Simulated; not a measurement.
A 65-atom cell of B interstitial in rock-salt TiN, charge 0, off equilibrium (a step of a relaxation). Method: PBE, PAW (plane waves to 420 eV). 4×4×4 shifted k-points, no spin polarisation. The relaxation began from host sites. No random moves were made, so the site's symmetry is held. Other starts of this defect can end lower.

```
65
Lattice="8.494 0.000 0.000 0.000 8.494 0.000 0.000 0.000 8.494" Properties=species:S:1:pos:R:3 pbc="T T T"
Ti    -0.049    -0.049    -0.049
Ti    -0.049     2.173     2.173
Ti     2.173    -0.049     2.173
Ti     2.173     2.173    -0.049
N      0.004     0.004     2.119
N      0.004     2.119     0.004
N      2.119     0.004     0.004
N      2.119     2.119     2.119
Ti     0.006     0.006     4.228
Ti     0.006     2.117     6.389
Ti     2.117     0.006     6.389
Ti     2.117     2.117     4.228
N     -0.011    -0.011     6.333
N     -0.011     2.134     4.284
N      2.134    -0.011     4.284
N      2.134     2.134     6.333
Ti     0.006     4.228     0.006
Ti     0.006     6.389     2.117
Ti     2.117     4.228     2.117
Ti     2.117     6.389     0.006
N     -0.011     4.284     2.134
N     -0.011     6.333    -0.011
N      2.134     4.284    -0.011
N      2.134     6.333     2.134
Ti    -0.002     4.255     4.255
Ti    -0.002     6.362     6.362
Ti     2.125     4.255     6.362
Ti     2.125     6.362     4.255
N      0.000     4.242     6.375
N      0.000     6.375     4.242
N      2.123     4.242     4.242
N      2.123     6.375     6.375
Ti     4.228     0.006     0.006
Ti     4.228     2.117     2.117
Ti     6.389     0.006     2.117
Ti     6.389     2.117     0.006
N      4.284    -0.011     2.134
N      4.284     2.134    -0.011
N      6.333    -0.011    -0.011
N      6.333     2.134     2.134
Ti     4.255    -0.002     4.255
Ti     4.255     2.125     6.362
Ti     6.362    -0.002     6.362
Ti     6.362     2.125     4.255
N      4.242     0.000     6.375
N      4.242     2.123     4.242
N      6.375     0.000     4.242
N      6.375     2.123     6.375
Ti     4.255     4.255    -0.002
Ti     4.255     6.362     2.125
Ti     6.362     4.255     2.125
Ti     6.362     6.362    -0.002
N      4.242     4.242     2.123
N      4.242     6.375     0.000
N      6.375     4.242     0.000
N      6.375     6.375     2.123
Ti     4.246     4.246     4.246
Ti     4.246     6.371     6.371
Ti     6.371     4.246     6.371
Ti     6.371     6.371     4.246
N      4.249     4.249     6.368
N      4.249     6.368     4.249
N      6.368     4.249     4.249
N      6.368     6.368     6.368
B      1.062     1.062     1.062
```

Problem. Which atoms (counted from 1) feel the largest forces, and how much energy is released by the end of this relaxation?

Solution. 
```csv
atom,Fx,Fy,Fz,size (eV/Å)
Ti1,-1.88,-1.88,-1.88,3.25
Ti2,-1.88,1.88,1.88,3.25
Ti3,1.88,-1.88,1.88,3.25
Ti4,1.88,1.88,-1.88,3.25
```
Relaxation lowers the energy by 2.77 eV.
